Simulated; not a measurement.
Start of a relaxation of (Ga,Si)(P,Si) alloy cell GaPSi2 (zinc blende start), prepared with a machine-learned potential:

```
CELL_PARAMETERS angstrom
      0.00000     5.50071     5.50305
      5.48886     0.00000     5.50305
      5.48886     5.50071     0.00000
ATOMIC_POSITIONS crystal
  Ga 0.99671 0.00329 0.99671
  Ga 0.00329 0.99671 0.50329
  Si 0.00282 0.49718 0.00282
  Si 0.99718 0.50282 0.49718
  Si 0.49718 0.00282 0.99718
  Si 0.50282 0.99718 0.50282
  Ga 0.50329 0.49671 0.00329
  Ga 0.49671 0.50329 0.49671
  P  0.13402 0.13402 0.11598
  Si 0.13073 0.13074 0.61926
  P  0.11598 0.61598 0.13402
  Si 0.11926 0.61927 0.63073
  Si 0.61926 0.11927 0.13073
  P  0.61598 0.11598 0.63402
  Si 0.63073 0.63074 0.11927
  P  0.63402 0.63402 0.61598
```

These are PBE (plane waves to 420 eV, PAW) values and carry that method's errors. No spin–orbit coupling. Its k-point mesh 4×4×4, Fermi–Dirac width 0.01 eV.

Held fixed: nothing of the cell; free forces relaxed under 0.03 eV/Å.

Q: What does it relax into, and how much energy is released?

A: The energy falls by 0.142 eV, and the end has space group P222_1, which the start had and the run cannot lower.

```
CELL_PARAMETERS angstrom
      0.00000     5.43416     5.54183
      5.48762     0.00000     5.54183
      5.48762     5.43416     0.00000
ATOMIC_POSITIONS crystal
  Ga 0.99601 0.00399 0.99601
  Ga 0.00399 0.99601 0.50399
  Si 0.00066 0.49934 0.00066
  Si 0.99934 0.50066 0.49934
  Si 0.49934 0.00066 0.99934
  Si 0.50066 0.99934 0.50066
  Ga 0.50399 0.49601 0.00399
  Ga 0.49601 0.50399 0.49601
  P  0.12918 0.12918 0.12082
  Si 0.12812 0.12812 0.62188
  P  0.12082 0.62082 0.12918
  Si 0.12188 0.62188 0.62812
  Si 0.62188 0.12188 0.12812
  P  0.62082 0.12082 0.62918
  Si 0.62812 0.62812 0.12188
  P  0.62918 0.62918 0.62082
```
